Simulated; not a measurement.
**MgI2, response to strain**

Consider MgI2 in the CdI2 type structure (space group P-3m1, No. 164; a = 4.124 Å, c = 6.831 Å; layered, stacked along the Cartesian z axis). Axes: x lies along a and z along c of the hexagonal cell.

Strains are applied to the cell and any free atomic positions relax.

Calculations: unnamed code, PBE-D3(BJ), PAW, cutoff 420 eV, no SOC.

Notes on the quantities. energy relative to the base: free energy F.

| uniaxial strain ε_zz (%) | energy relative to the base (meV/atom) |
|---|---|
| -3 | 2.4 |
| -2.5 | 1.6 |
| -2 | 1.0 |
| -1.5 | ? |
| -1 | 0.2 |
| -0.5 | 0.1 |
| 0 | 0.0 |

Fit ΔE = Aε² + Bε³ (ε in %) to the rows shown and predict the withheld row.

Least squares on the printed values gives A = 0.208 and B = -0.019 meV/atom (largest residual 0.0 meV/atom); this predicts 0.5 meV/atom, and the run gives 0.6 meV/atom, in agreement.

No phonon test of stability was made.
